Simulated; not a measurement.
Worked example: zone-centre phonon calculation of VIr3 (Pm-3m, 4 atoms in the cell).

Level of theory: LDA (PW92), default PAW files made with PBE (plane waves).

```
CELL_PARAMETERS angstrom
      3.79774     0.00000     0.00000
      0.00000     3.79774     0.00000
      0.00000     0.00000     3.79774
ATOMIC_POSITIONS crystal
  V  0.00000 0.00000 0.00000
  Ir 0.50000 0.50000 0.00000
  Ir 0.00000 0.50000 0.50000
  Ir 0.50000 0.00000 0.50000
```

Reference input (self-consistent single point, DFT, LDA (PW92), plane waves, default PAW files made with PBE): basis.ecutwfc = 420 eV; kpoints.mp_grid.grid = 9 9 9; hamiltonian.xc = lda; hamiltonian.pseudopotentials = {kind: paw} (the program's default PAW files); scf.occupations.method = gaussian; scf.occupations.width = 0.1 eV. This run's input differs from it in these lines:

Input:
```diff
@@ -14,3 +14,3 @@
   mp_grid:
-    grid: [9, 9, 9]
+    grid: [16, 16, 16]
 hamiltonian:
@@ -23,6 +23,4 @@
     width: 0.1
-output:
-  forces: true
-  eigenvalues: true
-  stress: true
+phonons:
+  method: dfpt
```

Output, abridged:

```
SCF iter   1: F=—  HF=-37852.604303 eV  |F-HF|=—  |Δ(HF+E_count)|=         —  Δρ=1.66e-2  dr2=2.04e-1  ethr=1.77e-3  ⟨swp⟩=5.0  Hψ=89543  notcnv=0
all-band conjugate gradients solve this SCF's bands
preconditioner: auto → Kerker (q_TF=auto, 2.800 Å⁻¹)
SCF iter   2: F=—  HF=-37852.595696 eV  |F-HF|=—  |Δ(HF+E_count)|=   8.61e-3  Δρ=8.51e-3  dr2=5.67e-2  ethr=3.19e-4  ⟨swp⟩=2.0  Hψ=36766  notcnv=0  defer=53
   [... lines left out ...]
SCF iter   6: F=—  HF=-37852.592077 eV  |F-HF|=—  |Δ(HF+E_count)|=   1.90e-6  Δρ=1.19e-5  dr2=1.08e-7  ethr=8.95e-10  ⟨swp⟩=2.0  Hψ=48700  notcnv=0  defer=58
SCF iter   7: F=—  HF=-37852.592077 eV  |F-HF|=—  |Δ(HF+E_count)|=   1.51e-8  Δρ=2.79e-6  dr2=3.90e-9  ethr=1.68e-10  ⟨swp⟩=2.2  Hψ=39356  notcnv=0  defer=58
SCF iter   8: F=—  HF=-37852.592077 eV  |F-HF|=—  |Δ(HF+E_count)|=  2.40e-10  Δρ=5.85e-7  dr2=2.17e-10  ethr=6.09e-12  ⟨swp⟩=1.9  Hψ=31431  notcnv=0  defer=58
SCF iter   9: F=-37852.592077 eV  HF=-37852.592077 eV  |F-HF|=7.28e-12  |Δ(HF+E_count)|=  2.91e-11  Δρ=7.62e-8  dr2=2.36e-12  ethr=1.00e-12  ⟨swp⟩=7.3  Hψ=126892  notcnv=0
SCF 1 converged in 9 iterations: F = -37852.592077 eV  dr2 = 2.36e-12
DFPT response loops at Γ: preconditioner auto → Kerker (q_TF=auto, 2.800 Å⁻¹) (partly filled bands, converged f_vac=0.000) …
the response loops of the zone centre start from zero, take more passes and end by a threshold …
Free energy (F): -37852.592077 eV
Internal energy: -37852.581713 eV  (E = F + TS)
E sigma→0 (E₀):  -37852.586895 eV
Entropy (-TS):   -0.010364 eV (-2.591 meV/atom)
Fermi energy:    23.778147 eV
   [... lines left out ...]
  ASR residual: 6.216e-5 → 0.000e0 eV/Å²; symmetrization residual: 1.729e-5 eV/Å²
  ASR residual per site (eV/Å²): 2.94e-5 6.22e-5 6.22e-5 6.22e-5
  Γ frequencies (cm⁻¹): 0.00 0.00 0.00 113.20 113.20 113.20 117.86 117.86 117.86 178.83 178.83 178.83
  non-analytic LO–TO correction: not included (Born effective charges unavailable; polar crystals: no LO–TO splitting at Γ)
```

The run converged in 9 iterations. 

Summary of the result:
```
Quantity                                                                                                Result
--------------------------------------------------------  ----------------------------------------------------
Free energy E − TS (on the zero of these files)                                                 -37852.5921 eV
Fermi level (on the code's own zero)                                                                  23.78 eV
Zone-centre frequencies (cm⁻¹; negative means imaginary)  0, 0, 0, 113, 113, 113, 118, 118, 118, 179, 179, 179
```

The starting cell comes from a database of computed structures (which also holds hypothetical and non-ambient phases and stackings), without a prior relaxation at this level. Its lattice was rescaled by up to half a per cent. Spin polarisation is off.

Cost on one core of a shared machine: roughly 9 min.
